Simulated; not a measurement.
Consider CaF2 (space group Pnma, No. 62; a = 5.904 Å, b = 3.564 Å, c = 6.952 Å; a cell from a computed database, its experimental status unchecked).

Structures relaxed with Kohn–Sham DFT with the PBEsol functional, run with PAW and 420 eV plane waves, without spin-orbit coupling.

Base:

Simulated powder pattern, Cu Kα1, λ = 1.54056 Å (kinematic, ideal powder, no thermal factors, no anomalous dispersion; the 14 strongest lines at most, above 2 %, up to 2θ = 90°):

```csv
2θ (°),I/Imax (%),hkl
28.11,27,(011)
29.80,47,(102)
30.25,23,(200)
32.01,45,(111)
39.25,45,(112)
39.61,17,(210)
41.77,100,(211)
46.72,53,(013)
51.22,41,(020)
52.61,18,(004)
53.46,32,(302)
54.86,28,(311)
56.67,34,(213)
77.19,18,(322)
```

Modification: the cell is scaled by 0.9874 in all directions; the atoms relax in the strained cell.

Task: Predict the new powder pattern.

Result: 
Simulated powder pattern, Cu Kα1, λ = 1.54056 Å (kinematic, ideal powder, no thermal factors, no anomalous dispersion; the 14 strongest lines at most, above 2 %, up to 2θ = 90°):

```json
[
 {"2θ (°)": "28.48", "d (Å)": "3.132", "I/Imax (%)": "27", "hkl": "(011)"},
 {"2θ (°)": "30.19", "d (Å)": "2.958", "I/Imax (%)": "47", "hkl": "(102)"},
 {"2θ (°)": "30.65", "d (Å)": "2.915", "I/Imax (%)": "24", "hkl": "(200)"},
 {"2θ (°)": "32.43", "d (Å)": "2.759", "I/Imax (%)": "41", "hkl": "(111)"},
 {"2θ (°)": "39.78", "d (Å)": "2.264", "I/Imax (%)": "42", "hkl": "(112)"},
 {"2θ (°)": "42.33", "d (Å)": "2.134", "I/Imax (%)": "100", "hkl": "(211)"},
 {"2θ (°)": "47.35", "d (Å)": "1.918", "I/Imax (%)": "51", "hkl": "(013)"},
 {"2θ (°)": "50.01", "d (Å)": "1.822", "I/Imax (%)": "21", "hkl": "(113)"},
 {"2θ (°)": "51.92", "d (Å)": "1.760", "I/Imax (%)": "39", "hkl": "(020)"},
 {"2θ (°)": "53.34", "d (Å)": "1.716", "I/Imax (%)": "17", "hkl": "(004)"},
 {"2θ (°)": "54.20", "d (Å)": "1.691", "I/Imax (%)": "32", "hkl": "(302)"},
 {"2θ (°)": "55.62", "d (Å)": "1.651", "I/Imax (%)": "25", "hkl": "(311)"},
 {"2θ (°)": "57.46", "d (Å)": "1.602", "I/Imax (%)": "29", "hkl": "(213)"},
 {"2θ (°)": "78.36", "d (Å)": "1.219", "I/Imax (%)": "18", "hkl": "(322)"}
]
```

The indices refer to the base's conventional cell; one index is shown for lines that coincide.

No phonon test of stability was made.
